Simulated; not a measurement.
Take SiC in the wurtzite structure (space group P6_3mc, No. 186; a = 3.076 Å, c = 5.048 Å) as the base. Axes: x lies along a and z along c of the hexagonal cell.

Now apply this change: uniaxial stress, 2 GPa compression along x, with the cell and atoms free to relax against it.

Levels (PAW, earlier PAW set): PBEsol (420 eV, without spin-orbit coupling); r2SCAN (500 eV, no spin-orbit coupling).

The geometry is relaxed with PBEsol.

| Item | Result |
|---|---|
| PBEsol electron mass | 0.26 mₑ along z, 0.43 mₑ across (at C₀) |
| PBEsol gap character | indirect, Γ → C₀ |
| PBEsol lowest conduction level above the VBM at special points | C₀ 2.08 eV; Σ₀ 2.08 eV; S 2.62 eV; Y 2.72 eV |
| PBEsol pressure | 0.67 GPa |

### Question
How does going to r2SCAN change the electron mass, gap character, lowest conduction level above the VBM at special points and pressure?

### Answer
The electron mass stays at 0.26 mₑ along z, 0.43 mₑ across; the gap stays indirect, from Γ to C₀ or Σ₀, which are equivalent points (k and −k up to a reciprocal lattice vector) with the same levels; the lowest conduction level above the VBM at special points goes from C₀ 2.08 eV; Σ₀ 2.08 eV; S 2.62 eV; Y 2.72 eV to C₀ 2.61 eV; Σ₀ 2.61 eV; S 3.18 eV; Y 3.28 eV; the pressure is nearly the same (0.67 GPa against 0.65 GPa).

Single points use the geometry relaxed with PBEsol. Their cutoffs differ, which shifts pressures a little. Load acts through the strain it causes; cell and atoms are relaxed under it. Masses are band curvatures over ±0.01 Å⁻¹ around the edge. Beyond what the load breaks, stability against distortions was not tested. Labels are those of the standard path for the cell's own space group.
